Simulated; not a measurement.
A self-consistent single point of Fe₃Pt (P4mm, 4 atoms in the cell) with the unnamed code.

Method: LDA (PW92), default PAW files made with PBE (plane waves; the unnamed code).

```
Fe3Pt
1.0
    3.73210     0.00000     0.00000
    0.00000     3.73210     0.00000
    0.00000     0.00000     3.73210
Fe Pt
3 1
Direct
  0.01340   0.50000   0.50000
  0.50000   0.00000   0.50000
  0.50000   0.50000   0.00000
  0.00000   0.00000   0.00000
```
Moments meant for the start (each program seeds them in its own way; μB, in the order of the atoms Fe Fe Fe Pt): 4.0 4.0 4.0 1.0.

Reference input (self-consistent single point, DFT, LDA (PW92), plane waves, default PAW files made with PBE): basis.ecutwfc = 420 eV; kpoints.mp_grid.grid = 7 7 7; hamiltonian.xc = lda; hamiltonian.pseudopotentials = {kind: paw} (the program's default PAW files); magnetization.spin_polarized = true; scf.occupations.method = fermi_dirac; scf.occupations.width = 0.1 eV. This run's input differs from it in these lines:

Unnamed-code input:
```diff
@@ -15,3 +15,3 @@
   mp_grid:
-    grid: [7, 7, 7]
+    grid: [12, 12, 12]
 hamiltonian:
@@ -24,3 +24,3 @@
   occupations:
-    method: fermi_dirac
+    method: gaussian
     width: 0.1 eV
```

Log, with long lists cut:

```
SCF iter   1: F=—  HF=-25505.142410 eV  |F-HF|=—  |Δ(HF+E_count)|=         —  Δρ=1.45e-1 (↑1.45e-1 ↓8.24e-2)  dr2=5.24e0  dr2_m=5.36e0  M=7.977 μB ∫|m|=8.068 μB  β_m=0.30  ethr=3.10e-3  ⟨swp⟩=6.8  Hψ=64733  notcnv=0  defer=51
Mixer restart at iter 1: flushing history
all-band conjugate gradients solve this SCF's bands
preconditioner: auto → Kerker (q_TF=auto, 2.839 Å⁻¹)
   [... lines left out ...]
SCF iter  13: F=—  HF=-25504.589184 eV  |F-HF|=—  |Δ(HF+E_count)|=   6.08e-9  Δρ=3.80e-6 (↑1.12e-6 ↓3.80e-6)  dr2=1.05e-8  dr2_m=1.06e-9  M=8.111 μB ∫|m|=8.359 μB  β_m=0.98  ethr=1.40e-11  ⟨swp⟩=1.6  Hψ=20521  notcnv=0  defer=2247
SCF iter  14: F=-25504.589184 eV  HF=-25504.589184 eV  |F-HF|=1.15e-9  |Δ(HF+E_count)|=  9.82e-10  Δρ=8.68e-7 (↑7.76e-7 ↓8.68e-7)  dr2=1.24e-9  dr2_m=1.02e-11  M=8.111 μB ∫|m|=8.359 μB  ethr=1.40e-11  ⟨swp⟩=7.4  Hψ=74411  notcnv=0
SCF 1 converged in 14 iterations: F = -25504.589184 eV  dr2 = 1.24e-9
Magnetization: 8.1108 μB (37.0554 up, 28.9446 down)
Absolute magnetization: 8.3598 μB (∫|ρ↑−ρ↓|, with the PAW one-centre terms)
Spin contamination: 0.1481 ħ² per cell (⟨S²⟩ above its minimum at these occupations)
Per-site moments (μB) at R_I (Å): [(2.60281925185701, 1.0740987933223498), (2.6044980869540457, 1.0740987933223498), (2.604498086954047, 1.0740987933223498), (0.35749003873518265, 1.0885835357261655)]
Free energy (F): -25504.589184 eV
Internal energy: -25504.564377 eV  (E = F + TS)
E sigma→0 (E₀):  -25504.576781 eV
Entropy (-TS):   -0.024807 eV (-6.202 meV/atom)
Fermi energy:    18.511062 eV
--- Forces (eV/Å), atoms counted from 1 ---
  atom   1  Fe    -0.19358178     0.00000000     0.00000000
  atom   2  Fe     0.13454725    -0.00000000     0.00000000
   [... lines left out ...]
  atom   4  Pt    -0.07550887    -0.00000000     0.00000000
--- Stress (GPa, compression-positive) ---
      -16.427533      -0.000000       0.000000
       -0.000000     -16.394516       0.000000
        0.000000       0.000000     -16.394516
  P = ⅓ Tr σ = -16.4055 GPa (-164.055 kbar)
  The stress holds the Pulay correction. Without it, at fixed plane waves, as pw.x and ABINIT print it: P = -16.5238 GPa
```

The run converged in 14 iterations. Against the reference run the free energy rises by 19.3 meV/atom, the pressure goes from -16.96 to -16.41 GPa, the largest force hardly changes (0.192 to 0.194 eV/Å) and the size of the net moment goes from 1.99 to 2.03 μB/atom.

The starting cell comes from a database of computed structures (which also holds hypothetical and non-ambient phases and stackings), without a prior relaxation at this level. Its lattice was rescaled by up to half a per cent. One atom was moved a little off its site on purpose. The magnetic order is the one reached from the typed start; others were not searched systematically. With a pressure of about -16 GPa the cell is away from its equilibrium volume at this level. The unnamed code's pressure includes its estimate of the finite-basis (Pulay) stress.

Cost on one core of a shared machine: roughly 2 min.
